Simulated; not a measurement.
Starting structure for a constructed model of the (100) surface of fcc Cu, c(2x2), one Cu adatom (bottom of the slab: a bare face, its two planes held).

```xyz
13
Lattice="2.5668 2.5668 0.0000 -2.5668 2.5668 0.0000 0.0000 0.0000 27.5000" Properties=species:S:1:pos:R:3 pbc="T T T"
Cu     1.2834     1.2834     8.1729
Cu    -1.2834     1.2834     8.1729
Cu     0.0000     0.0000     9.9879
Cu     0.0000     2.5668     9.9879
Cu     1.2834     1.2834    11.8029
Cu    -1.2834     1.2834    11.8029
Cu     0.0000     0.0000    13.6179
Cu     0.0000     2.5668    13.6179
Cu     1.2834     1.2834    15.4329
Cu    -1.2834     1.2834    15.4329
Cu     0.0000     0.0000    17.2479
Cu     0.0000     2.5668    17.2479
Cu     1.2834     1.2834    19.3271
```

The numbers are results of PBE (plane waves to 420 eV, PAW), not measurements.

Set-up: 13 atoms, 11.2 Å thick at the start; mesh 10x10x1; 0.1 eV smearing; dipole correction on; 4 atoms held, the rest relaxed; held to the start's symmetry, so lower structures may exist; no spin, no spin-orbit, no U. Held atoms (counted from 1): 1, 2, 3, 4.

Task: Which atoms move most when this structure relaxes, how far, and what energy is gained?

Result: the energy falls by 0.41 eV. It is one candidate, not shown to be the stable structure of the face. Moves over a fifth of the largest (Å, atoms counted from 1):

```
atom    Δx    Δy     Δz
----  ----  ----  -----
Cu13  0.00  0.00  -0.45
```

Path of the relaxation:

```tsv
step	E − E_final (eV)	largest force component (eV/Å)
1	0.414	1.428
2	0.129	0.999
3	0.033	0.560
4	0.001	0.120
6	0.000	0.005
```
